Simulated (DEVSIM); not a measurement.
Structure: TiN/HfO2/SiO2/n-Si capacitor, at 300 K.

Layer 1 from the left is HfO2, thickness (nm) 8.00. Layer 2 from the left is SiO2, thickness (nm) 0.800. Layer 3 from the left is Si, thickness (nm) 7200, Nd (cm⁻³) 6.4e14.

Metal gate on the left, work function 4.7 eV. Fixed charge at the semiconductor interface 0 cm⁻² (in units of +e); no interface traps.

The device is made up for the run: typed textbook-type constants, with dimensions and the other settings drawn at random. Values at 300 K.

HfO2: gap (eV) 5.7, affinity (eV) 2.5, permittivity 22. SiO2: gap (eV) 9, affinity (eV) 0.9, permittivity 3.9. Si: gap (eV) 1.124, affinity (eV) 4.05, permittivity 11.7, Nc (cm⁻³) 2.86e19, Nv (cm⁻³) 3.1e19.

Simulated with DEVSIM: 1D Poisson equation in equilibrium, Boltzmann statistics, complete ionisation; no quantum confinement or tunnelling. Metal contacts follow the ideal Schottky-Mott rule: no Fermi-level pinning, no interface dipoles.

Problem. What does the simulation give for the threshold voltage (band bending 2φF), the flat-band voltage, the minimum of the low-frequency capacitance?

Solution. threshold voltage (band bending 2φF) -0.20 V; flat-band voltage 0.37 V; minimum of the low-frequency capacitance 0.0111 μF/cm².
